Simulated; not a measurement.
End structure of W on a Ag site (surface) in a 3x3 cell of the 1x1 (111) surface of fcc Ag:

```yaml
crystal:
  lattice:
    - [8.80015, 0.00000, 0.00000]
    - [-4.40007, 7.62115, 0.00000]
    - [0.00000, 0.00000, 26.50000]
  atoms:
    - { symbol: Ag, position: [0.11111, 0.22222, 0.36572] }
    - { symbol: Ag, position: [0.11111, 0.55556, 0.36572] }
    - { symbol: Ag, position: [0.11111, 0.88889, 0.36572] }
    - { symbol: Ag, position: [0.44444, 0.22222, 0.36572] }
    - { symbol: Ag, position: [0.44444, 0.55556, 0.36572] }
    - { symbol: Ag, position: [0.44444, 0.88889, 0.36572] }
    - { symbol: Ag, position: [0.77778, 0.22222, 0.36572] }
    - { symbol: Ag, position: [0.77778, 0.55556, 0.36572] }
    - { symbol: Ag, position: [0.77778, 0.88889, 0.36572] }
    - { symbol: Ag, position: [0.22282, 0.11052, 0.45509] }
    - { symbol: Ag, position: [0.22282, 0.44563, 0.45509] }
    - { symbol: Ag, position: [0.22166, 0.77750, 0.45633] }
    - { symbol: Ag, position: [0.55584, 0.11167, 0.45633] }
    - { symbol: Ag, position: [0.55600, 0.44467, 0.45582] }
    - { symbol: Ag, position: [0.55584, 0.77750, 0.45633] }
    - { symbol: Ag, position: [0.88770, 0.11052, 0.45509] }
    - { symbol: Ag, position: [0.88867, 0.44467, 0.45582] }
    - { symbol: Ag, position: [0.88867, 0.77733, 0.45582] }
    - { symbol: Ag, position: [0.99969, 0.99938, 0.54387] }
    - { symbol: Ag, position: [0.99969, 0.33365, 0.54387] }
    - { symbol: Ag, position: [0.00013, 0.66673, 0.54639] }
    - { symbol: Ag, position: [0.33359, 0.99974, 0.54588] }
    - { symbol: Ag, position: [0.33396, 0.33365, 0.54387] }
    - { symbol: Ag, position: [0.33359, 0.66718, 0.54588] }
    - { symbol: Ag, position: [0.66615, 0.99974, 0.54588] }
    - { symbol: Ag, position: [0.66660, 0.33321, 0.54639] }
    - { symbol: Ag, position: [0.66660, 0.66673, 0.54639] }
    - { symbol: W, position: [0.11111, 0.22222, 0.62639] }
    - { symbol: Ag, position: [0.11114, 0.54809, 0.63696] }
    - { symbol: Ag, position: [0.11114, 0.89638, 0.63696] }
    - { symbol: Ag, position: [0.43696, 0.22220, 0.63696] }
    - { symbol: Ag, position: [0.43696, 0.54809, 0.63696] }
    - { symbol: Ag, position: [0.44444, 0.88889, 0.63577] }
    - { symbol: Ag, position: [0.78524, 0.22220, 0.63696] }
    - { symbol: Ag, position: [0.77778, 0.55556, 0.63612] }
    - { symbol: Ag, position: [0.78524, 0.89638, 0.63696] }
```

Slab: 36 atoms, 7.1 Å thick at the start (thin: gaps and levels are the slab's own); k 4x4x1, smearing 0.1 eV, dipole-corrected; 9 atoms held, the rest relaxed; held to the start's symmetry, so lower structures may exist; no spin, no spin-orbit, no U.

Problem. What change of the work function does PBE run with an electronic-structure code give?

Solution. 0.16 eV

Problem. What is the computed change of the step from the bottom to the top vacuum level, against the clean slab (PBE)?

Solution. 0.13 eV

Problem. What is the computed formation energy against fcc Ag, bcc W (PBE)?

Solution. 4.49 eV

Problem. What is the computed work function of the top face (PBE)?

Solution. 4.61 eV
